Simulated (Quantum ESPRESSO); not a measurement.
## Worked example: self-consistent single point of La3Ga (Pm-3m, 4 atoms in the cell) in Quantum ESPRESSO

Method: PBEsol, GBRV 1.5 ultrasoft (PBESOL) pseudopotentials (plane waves; Quantum ESPRESSO 7.5).

Input as run:

```fortran
&CONTROL
    calculation = 'scf'
    prefix = 'run'
    outdir = './work'
    pseudo_dir = './'
    tprnfor = .true.
    tstress = .true.
/
&SYSTEM
    ibrav = 0
    nat = 4
    ntyp = 2
    ecutwfc = 50
    ecutrho = 250
    occupations = 'smearing'
    smearing = 'gauss'
    degauss = 0.019992
/
&ELECTRONS
    conv_thr = 1.0e-11
/
ATOMIC_SPECIES
La   138.9055  la_pbesol_v1.uspp.F.UPF
Ga    69.7230  ga_pbesol_v1.4.uspp.F.UPF
ATOMIC_POSITIONS {crystal}
La    0.0000000000    0.5000000000    0.5000000000
La    0.5000000000    0.0000000000    0.5000000000
La    0.5000000000    0.5000000000    0.0000000000
Ga    0.0000000000    0.0000000000    0.0000000000
K_POINTS {automatic}
5 5 5  0 0 0
CELL_PARAMETERS {angstrom}
   4.9306800000     0.0000000000     0.0000000000
   0.0000000000     4.9306800000     0.0000000000
   0.0000000000     0.0000000000     4.9306800000
```

Log, with long lists cut:

```
     Message from routine setup:
     using ibrav=0 with symmetry is DISCOURAGED, use correct ibrav instead
     G-vector sticks info
     --------------------
     sticks:   dense  smooth     PW     G-vecs:    dense   smooth      PW
     Sum        1741    1369    385                54171    38497    5743

     bravais-lattice index     =            0
     lattice parameter (alat)  =       9.3176  a.u.
     unit-cell volume          =     808.9414 (a.u.)^3
     number of atoms/cell      =            4
     number of atomic types    =            2
     number of electrons       =        52.00
     number of Kohn-Sham states=           31
     kinetic-energy cutoff     =      50.0000  Ry
     charge density cutoff     =     250.0000  Ry
     scf convergence threshold =      1.0E-11
     mixing beta               =       0.7000
     number of iterations used =            8  plain     mixing
     Exchange-correlation= SLA  PW   PSX  PSC
                           (   1   4  10   8   0   0   0)

     crystal axes: (cart. coord. in units of alat)
               a(1) = (   1.000000   0.000000   0.000000 )
               a(2) = (   0.000000   1.000000   0.000000 )
               a(3) = (   0.000000   0.000000   1.000000 )

     reciprocal axes: (cart. coord. in units 2 pi/alat)
               b(1) = (  1.000000  0.000000  0.000000 )
               b(2) = (  0.000000  1.000000  0.000000 )
               b(3) = (  0.000000  0.000000  1.000000 )

     ./la_pbesol_v1.uspp.F.UPF
     Pseudo is Ultrasoft + core correction, Zval = 11.0
     Using radial grid of  995 points,  8 beta functions with:
     Q(r) pseudized with  8 coefficients,  rinner =    1.700   1.700   1.700
                                                       1.700   1.700   1.700
                                                       1.700

     ./ga_pbesol_v1.4.uspp.F.UPF
     Pseudo is Ultrasoft + core correction, Zval = 19.0
     Using radial grid of  871 points,  6 beta functions with:
     Q(r) pseudized with  8 coefficients,  rinner =    1.250   1.250   1.250
                                                       1.250   1.250

     atomic species   valence    mass     pseudopotential
     La               11.00   138.90550     La( 1.00)
     Ga               19.00    69.72300     Ga( 1.00)

     48 Sym. Ops., with inversion, found

   Cartesian axes

     site n.     atom                  positions (alat units)
         1        La     tau(   1) = (   0.0000000   0.5000000   0.5000000  )
         2        La     tau(   2) = (   0.5000000   0.0000000   0.5000000  )
         3        La     tau(   3) = (   0.5000000   0.5000000   0.0000000  )
         4        Ga     tau(   4) = (   0.0000000   0.0000000   0.0000000  )

     number of k points=    10  Gaussian smearing, width (Ry)=  0.0200
                       cart. coord. in units 2pi/alat
        k(    1) = (   0.0000000   0.0000000   0.0000000), wk =   0.0160000
        k(    2) = (   0.0000000   0.0000000   0.2000000), wk =   0.0960000
        k(    3) = (   0.0000000   0.0000000   0.4000000), wk =   0.0960000
   [... 7 lines left out ...]

     Dense  grid:    54171 G-vectors     FFT dimensions: (  48,  48,  48)

     Smooth grid:    38497 G-vectors     FFT dimensions: (  45,  45,  45)

     Initial potential from superposition of free atoms

     starting charge      50.9118, renormalised to      52.0000

     negative rho (up, down):  2.254E-01 0.000E+00

     Self-consistent Calculation

     iteration #  1     ecut=    50.00 Ry     beta= 0.70
     Davidson diagonalization with overlap
     ethr =  1.00E-02,  avg # of iterations =  2.0

     negative rho (up, down):  1.816E-01 0.000E+00

     total energy              =    -720.99112839 Ry
     estimated scf accuracy    <       1.19771649 Ry

     iteration #  2     ecut=    50.00 Ry     beta= 0.70
     Davidson diagonalization with overlap
     ethr =  2.30E-03,  avg # of iterations =  3.0

     negative rho (up, down):  1.772E-01 0.000E+00

     total energy              =    -721.40965204 Ry
     estimated scf accuracy    <       1.24111046 Ry

     iteration #  3     ecut=    50.00 Ry     beta= 0.70
     Davidson diagonalization with overlap
     ethr =  2.30E-03,  avg # of iterations =  2.4

     negative rho (up, down):  1.713E-01 0.000E+00

     total energy              =    -721.63183820 Ry
     estimated scf accuracy    <       0.04596337 Ry

   [... 9 blocks of this kind left out ...]

     iteration # 13     ecut=    50.00 Ry     beta= 0.70
     Davidson diagonalization with overlap
     ethr =  1.00E-13,  avg # of iterations =  8.0

     negative rho (up, down):  1.590E-01 0.000E+00

     total energy              =    -721.64841653 Ry
     estimated scf accuracy    <          4.4E-11 Ry

     iteration # 14     ecut=    50.00 Ry     beta= 0.70
     Davidson diagonalization with overlap
     ethr =  1.00E-13,  avg # of iterations =  3.5

     negative rho (up, down):  1.590E-01 0.000E+00

     End of self-consistent calculation

          k = 0.0000 0.0000 0.0000 (  4801 PWs)   bands (ev):

   -81.4363 -81.4363 -81.4363 -20.8168 -20.3849 -20.3849  -5.1284  -5.1284
    -5.1284  -4.0527  -4.0527  -4.0527  -3.5143  -3.5143  -3.5143  -1.9441
    -1.9441  -1.9441  -1.9396  -1.9396   5.8173   9.2177  11.0050  11.0050
    11.0132  11.0132  11.0132  12.8896  12.8896  12.8896  13.7242

          k = 0.0000 0.0000 0.2000 (  4841 PWs)   bands (ev):

   -81.4363 -81.4363 -81.4363 -20.7817 -20.4223 -20.3842  -5.0511  -5.0511
    -5.0091  -4.0965  -4.0965  -4.0793  -3.7138  -3.5788  -3.5788  -1.9440
    -1.9380  -1.9376  -1.9376  -1.9340   6.1051   9.6369  10.6433  11.1188
    11.1778  11.1778  11.4285  12.6538  12.7964  12.7964  13.5420

   [... 8 blocks of this kind left out ...]

     the Fermi energy is    12.0330 ev

!    total energy              =    -721.64841653 Ry
     estimated scf accuracy    <          5.5E-12 Ry
     smearing contrib. (-TS)   =      -0.01315485 Ry
     internal energy E=F+TS    =    -721.63526168 Ry

     The total energy is F=E-TS. E is the sum of the following terms:
     one-electron contribution =    -413.62101028 Ry
     hartree contribution      =     230.94948836 Ry
     xc contribution           =    -194.71371561 Ry
     ewald contribution        =    -344.25002415 Ry

     convergence has been achieved in  14 iterations

     negative rho (up, down):  1.590E-01 0.000E+00

     Forces acting on atoms (cartesian axes, Ry/au):

     atom    1 type  1   force =     0.00000000    0.00000000    0.00000000
   [... zero for the other atoms too ...]

     Total force =     0.000000     Total SCF correction =     0.000000

     negative rho (up, down):  1.590E-01 0.000E+00
          total   stress  (Ry/bohr**3)                   (kbar)     P=      -21.26
  -0.00014451   0.00000000   0.00000000          -21.26        0.00        0.00
   0.00000000  -0.00014451   0.00000000            0.00      -21.26        0.00
   0.00000000   0.00000000  -0.00014451            0.00        0.00      -21.26

   JOB DONE.
```

The run converged in 14 iterations.

The starting cell comes from a database of computed structures (which also holds hypothetical and non-ambient phases and stackings), without a prior relaxation at this level.

Cost on one core of a shared machine: roughly 60 s.
